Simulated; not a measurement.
AlAs in the zinc blende type, held in plane at the (110) lattices named and relaxed along the normal at PBE; compressive side. Left out are strains over 5 %, unequal in-plane strains and gaps under 0.1 eV.

Values marked by level come from PBE (plane waves to 420 eV, PAW); HSE06 (plane waves to 420 eV, PAW). Geometries and values that name no level are of the first. Scalar-relativistic, without spin–orbit coupling; PBE gaps are too small against experiment. HSE06 ran on meshes of its own (5×4×5); its edges and gaps are taken over the mesh and over extra points off it, mostly where PBE has its edges.

```csv
in-plane lattice of,in-plane strain (%),HSE06 gap (eV)
ZnS,-4.970,1.17
Si,-4.490,withheld
GaP,-3.870,1.45
GaAs -3 %,-2.680,1.72
GaAs -2 %,-1.670,1.91
BeTe,-1.130,2.00
```

Q: Fit y = a + b x to the rows shown by least squares, with x the second column and y the third, and predict the withheld row.

A: The fit gives a = 2.269 and b = 0.216, with a root-mean-square miss of 0.022 on the rows shown. At x = -4.490 it predicts 1.30; the run gives 1.29, a miss of +0.01.
